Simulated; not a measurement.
An input for (PbTe)5/(SnTe)7 rock salt (001) superlattice on PbTe:

Input:
```yaml
crystal:
  lattice:
    - [4.645287979, 0.0, 0.0]
    - [0.0, 4.645287979, 0.0]
    - [0.0, 0.0, 38.826690831]
  atoms:
    - { symbol: Pb, position: [0.0, 0.0, 0.001611624] }
    - { symbol: Te, position: [0.5, 0.5, 0.000794906] }
    - { symbol: Pb, position: [0.5, 0.5, 0.085864013] }
    - { symbol: Te, position: [0.0, 0.0, 0.086095874] }
    - { symbol: Pb, position: [0.0, 0.0, 0.170533592] }
    - { symbol: Te, position: [0.5, 0.5, 0.170533592] }
    - { symbol: Pb, position: [0.5, 0.5, 0.25520317] }
    - { symbol: Te, position: [0.0, 0.0, 0.254971309] }
    - { symbol: Pb, position: [0.0, 0.0, 0.339455559] }
    - { symbol: Te, position: [0.5, 0.5, 0.340272277] }
    - { symbol: Sn, position: [0.5, 0.5, 0.423150555] }
    - { symbol: Te, position: [0.0, 0.0, 0.423730921] }
    - { symbol: Sn, position: [0.0, 0.0, 0.505722292] }
    - { symbol: Te, position: [0.5, 0.5, 0.505534418] }
    - { symbol: Sn, position: [0.5, 0.5, 0.588094564] }
    - { symbol: Te, position: [0.0, 0.0, 0.588193217] }
    - { symbol: Sn, position: [0.0, 0.0, 0.670533592] }
    - { symbol: Te, position: [0.5, 0.5, 0.670533592] }
    - { symbol: Sn, position: [0.5, 0.5, 0.752972619] }
    - { symbol: Te, position: [0.0, 0.0, 0.752873966] }
    - { symbol: Sn, position: [0.0, 0.0, 0.835344891] }
    - { symbol: Te, position: [0.5, 0.5, 0.835532765] }
    - { symbol: Sn, position: [0.5, 0.5, 0.917916629] }
    - { symbol: Te, position: [0.0, 0.0, 0.917336263] }
basis:
  ecutwfc: 500
  ecutrho_ratio: 4
  xc_grid: 4
kpoints:
  mp_grid: { grid: [7, 7, 1] }
hamiltonian:
  xc: r2scan
  dispersion: none
  pseudopotentials: { kind: paw }
scf:
  n_extra_bands: 24
  occupations: { method: fermi_dirac, width: 0.01 }
  convergence: { dr2_threshold: 0.000000001 }
output:
  eigenstates:
    kpoints:
      - [0, 0, 0]
      - [0, 0, 0.5]
      - [0.5, 0.5, 0]
      - [0.5, 0, 0]
      - [0, 0.5, 0]
    e_range: [-4, 6]
    localisation: true
  eigenvalues: true
```

Computed with r2SCAN (plane waves to 500 eV, PAW). Spin–orbit coupling is left out. Its k-point mesh 7×7×1, Fermi–Dirac width 0.01 eV.

Problem. Write the closing report of this run, without the band table and long remarks, to eight decimals at most.

Solution. 
```
SCF converged after 11 iterations
Free energy (F): -185821.006004 eV
Harris-Foulkes:  -185821.006004 eV  (|F-HF|=2.33e-10)
Internal energy: -185821.006004 eV  (E = F + TS)
E sigma→0 (E₀):  -185821.006004 eV
Fermi energy:    8.365866 eV
--- Per-component energies (eV) ---
  E_band       = -4663.409492
  E_kinetic    = 4873.589614
  E_local      = -28593.199556  (includes V_loc(G=0)·N_el)
  E_nonlocal   = -2204.329327
  E_hartree    = 16388.042489
  E_xc         = -5046.214027
  E_vxc        = -2791.519472  (∫ρ·V_xc dr)
  E_paw        = -137485.499243  (= ΣΔE_a)
  E_vpaw       = -8904.208392  (= ΣTr[D̂ρ^β])
  E_aug_tail   = -0.000393  (compensation charges beyond the density's cutoff)
  E_vtau       = 180.173879  (kinetic-family band-sum trace: ∫τ·v_τ [+ j·A + Jᵃ·Aᵃ] dr)
  E_ewald      = -33766.788579
  E_core_change = 13.393017  (= ΣΔE_core)
  E_smearing   = 0.000000  (= −TS)
  E_closure    = 0.000000  (closes the sum)
  Σ components = -185821.006004   (vs F -185821.006004, Δ=0.00e0)
```

Cost: roughly 5 core-minutes.
